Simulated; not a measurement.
```yaml
crystal:
  lattice:
    - [3.75491, 0.00000, 0.00000]
    - [0.00000, 3.75491, 0.00000]
    - [0.00000, 0.00000, 32.77556]
  atoms:
    - { symbol: La, position: [0.00000, 0.00000, 0.00192] }
    - { symbol: N, position: [0.50000, 0.50000, 0.99268] }
    - { symbol: La, position: [0.50000, 0.50000, 0.08370] }
    - { symbol: N, position: [0.00000, 0.00000, 0.08038] }
    - { symbol: La, position: [0.00000, 0.00000, 0.16290] }
    - { symbol: N, position: [0.50000, 0.50000, 0.16101] }
    - { symbol: La, position: [0.50000, 0.50000, 0.24275] }
    - { symbol: N, position: [0.00000, 0.00000, 0.24464] }
    - { symbol: La, position: [0.00000, 0.00000, 0.32195] }
    - { symbol: N, position: [0.50000, 0.50000, 0.32527] }
    - { symbol: La, position: [0.50000, 0.50000, 0.40373] }
    - { symbol: N, position: [0.00000, 0.00000, 0.41297] }
    - { symbol: Sc, position: [0.00000, 0.00000, 0.47871] }
    - { symbol: As, position: [0.50000, 0.50000, 0.49396] }
    - { symbol: Sc, position: [0.50000, 0.50000, 0.57612] }
    - { symbol: As, position: [0.00000, 0.00000, 0.57430] }
    - { symbol: Sc, position: [0.00000, 0.00000, 0.65934] }
    - { symbol: As, position: [0.50000, 0.50000, 0.66134] }
    - { symbol: Sc, position: [0.50000, 0.50000, 0.74631] }
    - { symbol: As, position: [0.00000, 0.00000, 0.74431] }
    - { symbol: Sc, position: [0.00000, 0.00000, 0.82953] }
    - { symbol: As, position: [0.50000, 0.50000, 0.83135] }
    - { symbol: Sc, position: [0.50000, 0.50000, 0.92694] }
    - { symbol: As, position: [0.00000, 0.00000, 0.91169] }
```

Computed with PBE (plane waves to 420 eV, PAW). Scalar-relativistic, without spin–orbit coupling. Its k-point mesh 10×10×1, Fermi–Dirac width 0.05 eV.

Question: This cell holds two materials in layers. Name them, say which one sets the in-plane lattice, and give the strain of the other's bulk when held on that lattice, in plane and along the normal.

Answer: A (001) superlattice of 6 layers of LaN and 6 of ScAs (both in the rock salt type), in-plane lattice that of LaN; the cell holds La6N6Sc6As6.
strain of bulk ScAs held on this lattice, in plane and along the normal: -3.16 %, then +1.13 %
